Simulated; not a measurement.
Base system: ZrS2 in the CdI2 type structure (space group P-3m1, No. 164; layered, stacked along the Cartesian z axis).

```
ZrS2
1.0
    3.63482     0.00000     0.00000
   -1.81741     3.14785     0.00000
    0.00000     0.00000     5.71966
Zr S
1 2
Direct
  0.00000   0.00000   0.00000
  0.33333   0.66667   0.25534
  0.66667   0.33333   0.74466
```

Cartesian axes are those of the cell as printed.

Level of theory: Kohn–Sham DFT with the PBE-D3(BJ) functional, run with PAW and 420 eV plane waves, no spin-orbit coupling.

Strains are applied to the cell and any free atomic positions relax; under biaxial strain the out-of-plane vector relaxes too; under stress the whole cell relaxes.

One change was made to it. Results:

```csv
quantity,base,after
smallest direct gap,1.41 eV,1.10 eV
band gap,0.66 eV,0.44 eV
shortest interatomic distance,2.557 Å,2.552 Å
```

### Question
Which of these changes matches the shifts?
(A) uniaxial strain ε_xx = −4.22 %
(B) biaxial strain +4.46 %, plane normal [001], relaxed out of plane
(C) uniaxial strain ε_xx = +1.92 %
(D) uniaxial stress, 3 GPa compression along z

### Answer
D, uniaxial stress, 3 GPa compression along z. For comparison, the band gap in the other runs: biaxial strain +4.46 %, plane normal [001], relaxed out of plane gives 0.89 eV; uniaxial strain ε_xx = −4.22 % gives 0.34 eV; uniaxial strain ε_xx = +1.92 % gives 0.71 eV.

Beyond what the load breaks, stability against distortions was not tested.
